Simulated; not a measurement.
# Response to strain in ZnAu

Base system: ZnAu in the CsCl type structure (space group Pm-3m, No. 221; a = 3.187 Å; relaxed with 0.1 eV smearing). Axes: x, y, z lie along the cube axes.

Strains are applied to the cell and any free atomic positions relax; under biaxial strain the out-of-plane vector relaxes too.

All numbers come from plane-wave PAW DFT at the PBE level (unnamed code 420 eV), scalar-relativistic without spin-orbit coupling.

```tsv
biaxial strain, plane normal [111], relaxed out of plane (%)	out-of-plane strain (%)
-2.5	3.01
-2.08	2.42
-1.67	1.87
-1.25	?
-0.83	0.86
-0.42	0.42
0	0.00
```

### Question
Fit ε⊥ = −νε + γε² (strains in %) to the rows shown and predict the withheld row.

### Answer
Least squares on the printed values gives ν = 0.95 (the biaxial Poisson response) and γ = 0.100 (largest residual 0.00 %); this predicts 1.35 %, and the run gives 1.35 %, in agreement.

No phonon test of stability was made.
